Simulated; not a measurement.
## A computed series for KNbO3: point defects

The reference is a 10-atom supercell of KNbO₃ in the cubic perovskite structure (space group Pm-3m, No. 221; a = 4.0266 Å) at its relaxed geometry.

One neutral defect a cell, atoms relaxed at fixed cell.

Computed with plane-wave PAW DFT at the PBE level (unnamed code 420 eV), no spin-orbit coupling, earlier PAW set.

Base values:

The pressure comes out as 0.0 GPa.

Task: The aim is a pressure between -2.4 GPa and -1.4 GPa. Which of these changes reaches it?
(A) K vacancy
(B) O on a K site (antisite)
(C) Nb vacancy
(D) Y on a Nb site

Result: A, K vacancy. It gives -1.8 GPa; Y on a Nb site gives 22.6 GPa; Nb vacancy gives 5.3 GPa; O on a K site (antisite) gives 0.8 GPa. Changes not listed may reach it too

The magnetic state is the one reached from the starting moments; the real material's order can differ, and small cells can't hold many antiferromagnetic ones. The cell is small, so the values are those of an ordered compound at a high defect concentration; dilute-limit values will differ. The mesh was chosen for an insulator and is coarse for the gapless case. No Hubbard U is applied, and correlation can decide whether such a compound is a metal. Many cubic perovskites are stable only at high temperature; tilts and polar distortions were not tested. This is not the structure that KNbO3 has at room temperature and ambient pressure.
